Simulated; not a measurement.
## Element substitutions in Ta2N

The reference is Ta₂N in the anti-CdI2 type structure (space group P-3m1, No. 164; a = 3.067 Å, c = 4.884 Å).

Each row replaces one element on all its sites; cell and atoms are relaxed.

Calculations: r2SCAN+rVV10, without spin-orbit coupling.

```
variant  shortest interatomic distance  c/a ratio
-------  -----------------------------  ---------
base                        4.102 bohr      1.593
N → Bi                      5.119 bohr      1.962
N → F                       4.923 bohr      1.775
N → Sb                      5.180 bohr      1.852
```

The shortest distance is Ta–N in Ta2N but Ta–Ta in the three variants, so the column does not follow one kind of bond. Other magnetic orders, which the real material may have, were not ruled out. No phonon test of stability was made. As relaxed here, Ta2Bi, Ta2F and Ta2Sb are hypothetical phases. Spin-polarised in the final run: Ta2F, which ended ferromagnetic with about 0.54 μB per cell; the other runs are not. An odd electron count without spin: Ta2Bi, Ta2N and Ta2Sb. All three variants kept the space group P-3m1, but their cells stretched along c relative to a and their Ta layers moved together in pairs, most markedly changing c/a in Ta2Bi, so they may no longer count as the parent's structure type.
